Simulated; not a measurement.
Starting structure for one N on a Mo slab with (110) faces (20 atoms a cell, 5 planes), at the in-plane lattice given, started with N 2.1 Å from Mo-Mo-Mo.

```xyz
21
Lattice="6.3000 0.0000 0.0000 3.1500 4.4548 0.0000 0.0000 0.0000 27.5000" Properties=species:S:1:pos:R:3 pbc="T T T"
Mo     0.0000     0.0000     8.0000
Mo     3.1500     0.0000     8.0000
Mo     1.5750     2.2274     8.0000
Mo     4.7250     2.2274     8.0000
Mo     6.3000     2.2274    10.2274
Mo     3.1500     2.2274    10.2274
Mo     4.7250     0.0000    10.2274
Mo     1.5750     0.0000    10.2274
Mo    -0.0296    -0.0249    12.4389
Mo     3.1460     0.0086    12.4744
Mo     1.6022     2.2574    12.4823
Mo     4.7451     2.2366    12.4514
Mo     6.2847     2.2028    14.6527
Mo     3.1208     2.2037    14.6681
Mo     4.7230     0.0105    14.7033
Mo     1.6030     0.0300    14.7088
Mo     0.0185     0.0072    16.9042
Mo     3.1330    -0.0257    16.8798
Mo     1.5464     2.2050    16.8973
Mo     4.7251     2.2398    16.9321
N      6.3000     2.7842    18.2470
```

Calculation: PBE (plane waves to 420 eV, PAW).

Slab: 21 atoms; k 6x7x1, smearing 0.1 eV, dipole-corrected; 8 atoms held, the rest relaxed; no symmetry held; no spin, no spin-orbit, no U, no dispersion correction.

Problem. Relax this start: what structure results, and what is the energy change?

Solution. the energy falls by 0.66 eV. Largest moves (Å, atoms counted from 1):

| atom | Δx | Δy | Δz |
|---|---|---|---|
| N21 | 0.00 | -0.10 | -0.22 |
| Mo17 | -0.02 | -0.12 | -0.07 |
| Mo18 | 0.02 | 0.09 | 0.05 |
| Mo19 | 0.02 | 0.03 | 0.06 |
| Mo13 | 0.01 | 0.03 | 0.06 |
| Mo16 | -0.02 | -0.03 | 0.04 |
| Mo9 | 0.03 | 0.04 | 0.02 |
| Mo15 | 0.00 | -0.01 | 0.05 |
| Mo12 | -0.03 | -0.01 | 0.03 |
| Mo11 | -0.02 | -0.03 | 0.00 |
| Mo20 | 0.00 | 0.00 | 0.03 |
| Mo14 | 0.03 | 0.01 | 0.00 |
| Mo10 | 0.00 | -0.02 | -0.01 |

Path of the relaxation:

```
step  E − E_final (eV)  largest force component (eV/Å)
----  ----------------  ------------------------------
1                0.663                           3.031
2                0.168                           0.889
3                0.034                           0.300
4                0.023                           0.432
5                0.000                           0.046
6                0.000                           0.014
```
